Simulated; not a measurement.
An input (PBEsol/PAW, no spin-orbit coupling):

Input:
```yaml
crystal:
  lattice:
    - [5.4485734546, 0, 0]
    - [0, 5.4485734546, 0]
    - [2.7242867273, -2.7242867273, 4.1530459725]
  atoms:
    - { symbol: Mg, position: [0.25, 0.25, 0.5] }
    - { symbol: Mg, position: [0.5, 0.5, 0] }
    - { symbol: Al, position: [0.875, 0.875, 0.75] }
    - { symbol: Al, position: [0.875, 0.375, 0.25] }
    - { symbol: Al, position: [0.375, 0.875, 0.75] }
    - { symbol: Al, position: [0.875, 0.875, 0.25] }
    - { symbol: O, position: [0.6385393299, 0.6385393299, 0.7229213401] }
    - { symbol: O, position: [0.1114606701, 0.1114606701, 0.2229213401] }
    - { symbol: O, position: [0.6385393299, 0.0843820102, 0.7229213401] }
    - { symbol: O, position: [0.6656179898, 0.1114606701, 0.2229213401] }
    - { symbol: O, position: [0.6385393299, 0.6385393299, 0.2770786598] }
    - { symbol: O, position: [0.1114606701, 0.1114606701, 0.7770786598] }
    - { symbol: O, position: [0.0843820102, 0.6385393299, 0.2770786598] }
    - { symbol: O, position: [0.1114606701, 0.6656179898, 0.7770786598] }
basis: { ecutwfc: 420, ecutrho_ratio: 4, xc_grid: 2, fft_grid_basis: typed }
kpoints: { mp_grid: { grid: [6, 6, 6] } }
hamiltonian:
  xc: pbesol
  dispersion: none
  pseudopotentials: { kind: paw }
scf: { occupations: { method: fermi_dirac, width: 0.05 } }
relax: { f_tol: 0.005, max_steps: 50, cell: { stress_tol: 0.01, fix: [a, b, gamma] } }
output: { forces: true, stress: true }
checkpoint: { write: state.ck, write_every: 1000 }
```

Problem. Which symmetry and how many k-points will the program report, and about how many plane waves at Γ?

Solution. Space group I41/amd (ITA 141) with 16 operations, k-points 30 of 216, and 2405 plane waves at Γ.

Problem. And the final pressure?

Solution. 9.60 GPa (compression positive).

The cells carry an imposed strain or load. Whether these cells are dynamically stable was not tested. The cell was made from MgAl$_{2}$O$_{4}$ in the spinel structure (space group Fd-3m, No. 227) by this change: biaxial strain −4.94 %, plane normal [001], relaxed out of plane.
